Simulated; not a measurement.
InP: response to strain

The reference is InP in the zinc blende structure (space group F-43m, No. 216).

```
CELL_PARAMETERS angstrom
      0.00000     2.97990     2.97990
      2.97990     0.00000     2.97990
      2.97990     2.97990     0.00000
ATOMIC_POSITIONS crystal
  P  0.75000 0.75000 0.75000
  In 0.00000 0.00000 0.00000
```

Cartesian axes are those of the cell as printed.

Strains are applied to the cell and any free atomic positions relax; under biaxial strain the out-of-plane vector relaxes too.

Calculations: PBE, PAW, 420 eV (no spin-orbit coupling), earlier PAW set.

Candidates:
(a) isotropic strain −2.32 %
(b) strain tensor (xx, yy, zz, yz, xz, xy) = (+1.98, −1.28, −1.30, +1.12, +0.64, +0.31) %
(c) biaxial strain −1.70 %, plane normal [111], relaxed out of plane
(d) isotropic strain −4.11 %

Notes on the quantities. energy relative to the base: free energy F.

**Question.** Order them by energy relative to the base, lowest first.

**Answer.** (b) strain tensor (xx, yy, zz, yz, xz, xy) = (+1.98, −1.28, −1.30, +1.12, +0.64, +0.31) % (+5.1 meV/atom), (c) biaxial strain −1.70 %, plane normal [111], relaxed out of plane (+6.3 meV/atom), (a) isotropic strain −2.32 % (+26 meV/atom), (d) isotropic strain −4.11 % (+87 meV/atom)

Whether these cells are dynamically stable was not tested.
